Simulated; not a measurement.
Consider interstitial Cu in Ta3N5 (Cmcm), charge state +1. Calculation: PBE, PAW (plane waves to 420 eV).

96-site cell at the relaxed PBE lattice, the Γ point alone, smearing 0.01 eV, spin-restricted, no finite-size correction. No zero-point or tunnelling terms. Spin-orbit coupling is left out. The charge state is imposed; whether it is stable for some Fermi level was not computed. Sites that were not tried may lie lower.

Image 4 of the converged band (a direct jump of one Cu atom), 0.74 eV above the start, with the true forces in eV/Å:

```xyz
97
Lattice="11.705 0.000 0.000 0.000 10.305 0.000 0.000 0.000 10.339" Properties=species:S:1:pos:R:3:forces:R:3 pbc="T T T"
Ta     1.953     3.127     2.595   -0.0094   -0.0110    0.0007
Ta     5.853     3.119     2.576    0.0006   -0.0199    0.0142
Ta     9.753     3.127     2.595    0.0091   -0.0166   -0.0053
Ta     0.001     2.022     7.750    0.0007   -0.0029    0.0326
Ta     3.924     2.006     7.771    0.0038    0.0051    0.0055
Ta     7.782     2.006     7.771   -0.0021    0.0030    0.0057
Ta     0.001     1.363     4.516    0.0027   -0.0090    0.0346
Ta     3.905     1.370     4.522   -0.0070    0.0140    0.0098
Ta     7.801     1.370     4.522    0.0102    0.0122    0.0098
Ta     2.021     3.741     5.878   -0.0412    0.0476    0.0566
Ta     5.853     3.778     5.775    0.0009   -0.0041    0.0244
Ta     9.685     3.741     5.878    0.0399    0.0482    0.0569
Ta     1.950     3.773     9.729    0.0076    0.0144    0.0161
Ta     5.853     3.778     9.705    0.0031    0.0122    0.0109
Ta     9.756     3.773     9.730   -0.0019    0.0153    0.0143
Ta     0.001     1.376     0.621   -0.0001   -0.0071    0.0132
Ta     3.900     1.384     0.622   -0.0017    0.0031   -0.0032
Ta     7.807     1.384     0.622    0.0048    0.0018   -0.0049
N      1.949     4.684     3.951   -0.0500    0.0063    0.0123
N      5.854     4.663     3.936   -0.0002    0.0190    0.0143
N      9.761     4.684     3.950    0.0466    0.0082    0.0141
N      0.005     0.492     6.381   -0.0042    0.0099   -0.0096
N      3.908     0.486     6.386   -0.0006    0.0126    0.0130
N      7.798     0.485     6.386    0.0013    0.0153    0.0153
N     -0.002     0.485     9.100    0.0019   -0.0015   -0.0060
N      3.901     0.480     9.112   -0.0008    0.0070    0.0036
N      7.806     0.480     9.112   -0.0013    0.0057    0.0049
N      1.944     4.670     1.221    0.0082   -0.0060    0.0207
N      5.852     4.668     1.218    0.0029    0.0133   -0.0058
N      9.754     4.670     1.222    0.0028   -0.0062    0.0199
N      0.001     3.242     5.930   -0.0002   -0.0062    0.0114
N      3.937     3.173     5.937   -0.0149    0.0094   -0.0105
N      7.770     3.172     5.937    0.0111    0.0107   -0.0114
N      1.953     1.974     4.418   -0.0178    0.0145   -0.0091
N      5.853     1.954     4.375   -0.0016    0.0026   -0.0045
N      9.754     1.975     4.419    0.0161    0.0145   -0.0098
N      1.948     1.965     0.769    0.0103   -0.0005    0.0032
N      5.854     1.957     0.769   -0.0006    0.0047    0.0068
N      9.759     1.965     0.768   -0.0129   -0.0018    0.0062
N      0.001     3.184     9.553   -0.0020    0.0008    0.0123
N      3.899     3.188     9.571    0.0144    0.0043   -0.0006
N      7.808     3.189     9.570   -0.0146    0.0027    0.0007
N      1.962     2.661     7.739   -0.0029    0.0092    0.0148
N      5.853     2.660     7.769    0.0004    0.0029   -0.0109
N      9.745     2.661     7.738    0.0019    0.0111    0.0144
N      0.001     2.456     2.585   -0.0019   -0.0525   -0.0381
N      3.895     2.486     2.578   -0.0139    0.0092    0.0025
N      7.812     2.485     2.579    0.0076    0.0113    0.0023
Ta     0.001     8.280     2.581   -0.0037    0.0045    0.0055
Ta     3.921     8.295     2.548   -0.0187   -0.0061   -0.0007
Ta     7.786     8.295     2.548    0.0157   -0.0075   -0.0027
Ta     1.959     7.164     7.734    0.0054   -0.0040    0.0227
Ta     5.853     7.179     7.751    0.0004    0.0166    0.0083
Ta     9.748     7.163     7.734   -0.0010   -0.0032    0.0247
Ta     2.024     6.603     4.509   -0.0267    0.0257    0.0920
Ta     5.854     6.524     4.549   -0.0005   -0.0026   -0.0057
Ta     9.683     6.603     4.510    0.0304    0.0215    0.0912
Ta     0.002     8.927     5.825   -0.0024   -0.0008    0.0129
Ta     3.916     8.943     5.798    0.0190    0.0056   -0.0002
Ta     7.792     8.943     5.798   -0.0189    0.0072   -0.0006
Ta     0.001     8.927     9.705   -0.0006   -0.0015    0.0132
Ta     3.898     8.915     9.695   -0.0027   -0.0024    0.0072
Ta     7.808     8.915     9.695    0.0025   -0.0012    0.0063
Ta     1.948     6.530     0.604    0.0008    0.0003    0.0256
Ta     5.853     6.527     0.622   -0.0005   -0.0046    0.0030
Ta     9.758     6.530     0.604   -0.0024    0.0051    0.0233
N     -0.002     9.805     3.936    0.0038   -0.0198    0.0089
N      3.906     9.820     3.938   -0.0034    0.0095    0.0077
N      7.801     9.820     3.938    0.0030    0.0085    0.0073
N      2.007     5.635     6.392    0.0890    0.0413    0.0410
N      5.853     5.638     6.384   -0.0016   -0.0111   -0.0056
N      9.696     5.635     6.392   -0.0894    0.0406    0.0424
N      1.945     5.631     9.110   -0.0131    0.0018    0.0170
N      5.854     5.634     9.103   -0.0026   -0.0093    0.0201
N      9.771     5.631     9.110   -0.0001   -0.0004    0.0176
N      0.003     9.814     1.209   -0.0019    0.0063   -0.0047
N      3.901     9.823     1.209    0.0054    0.0021    0.0068
N      7.806     9.823     1.210   -0.0047    0.0046    0.0057
N      1.961     8.334     5.900    0.0037    0.0087    0.0211
N      5.853     8.344     5.936   -0.0012    0.0022   -0.0052
N      9.746     8.334     5.900   -0.0037    0.0101    0.0212
N      0.001     7.066     4.400    0.0010    0.0090    0.0106
N      3.941     7.128     4.374   -0.0119   -0.0022    0.0030
N      7.766     7.128     4.374    0.0091   -0.0017    0.0026
N      0.001     7.117     0.769    0.0004    0.0015   -0.0006
N      3.897     7.116     0.747    0.0094    0.0036    0.0069
N      7.809     7.116     0.747   -0.0072    0.0028    0.0079
N      1.945     8.338     9.553    0.0073    0.0090    0.0120
N      5.853     8.345     9.553    0.0032   -0.0018    0.0074
N      9.761     8.338     9.553   -0.0053    0.0077    0.0136
N      0.001     7.815     7.713    0.0015   -0.0196    0.0075
N      3.901     7.826     7.742    0.0055    0.0194    0.0084
N      7.806     7.826     7.742   -0.0038    0.0211    0.0097
N      1.960     7.639     2.590   -0.0074   -0.0023    0.0103
N      5.853     7.644     2.542    0.0012    0.0009    0.0068
N      9.747     7.638     2.590    0.0104    0.0002    0.0087
Cu     0.001     4.939     4.686    0.0020   -0.4318   -1.0109
```
